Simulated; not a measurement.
Reference: TiO₂ (P2_1/c), PBEsol, rigid bands (plane waves, PAW, scalar-relativistic); axes and stresses refer to this cell.

```xyz
12
Lattice="4.7804 0.0000 -0.0079 0.0000 4.8612 0.0000 -0.8652 0.0000 4.9270" Properties=species:S:1:pos:R:3 pbc="T T T"
Ti     0.7145     2.1633     3.5136
Ti     3.2007     2.6979     1.4055
Ti     2.7681     4.5939     3.8690
Ti     1.1471     0.2673     1.0501
O      1.2826     3.6040     4.7730
O      2.6326     1.2572     0.1461
O      2.2000     1.1734     2.6096
O      1.7152     3.6878     2.3095
O      0.0118     1.5937     1.7075
O      3.9033     3.2675     3.2116
O      4.3359     4.0243     0.7481
O     -0.4208     0.8369     4.1710
```

The electron mass along x is 1.93 mₑ and the hole mass along x is 1.70 mₑ. The hole conductivity mass is 1.82 mₑ.

```json
[
 {"Change": "functional r2SCAN on the same cell", "electron mass along x": "2.1 mₑ", "hole mass along x": "2.2 mₑ", "hole conductivity mass": "…"},
 {"Change": "hydrostatic pressure -2 GPa", "electron mass along x": "…", "hole mass along x": "…", "hole conductivity mass": "1.67 mₑ"},
 {"Change": "hydrostatic pressure 15 GPa", "electron mass along x": "1.38 mₑ", "hole mass along x": "0.68 mₑ", "hole conductivity mass": "…"}
]
```

Task: Complete the blanks.

Result: 
- functional r2SCAN on the same cell, hole conductivity mass: 1.96 mₑ
- hydrostatic pressure -2 GPa, electron mass along x: 2.1 mₑ
- hydrostatic pressure -2 GPa, hole mass along x: 1.26 mₑ
- hydrostatic pressure 15 GPa, hole conductivity mass: 1.25 mₑ

Masses are for dilute carriers at 300 K, harmonic means over directions unless an axis is named. Spin-orbit coupling is left out unless a row names it. Stresses and pressures are the targets of the relaxation.  The structure type is held under load, also where the real crystal would transform.

TiO2 (P2_1/c) is not the form stable at room temperature and pressure; it is a metastable, high-pressure, high- or low-temperature or hypothetical form.
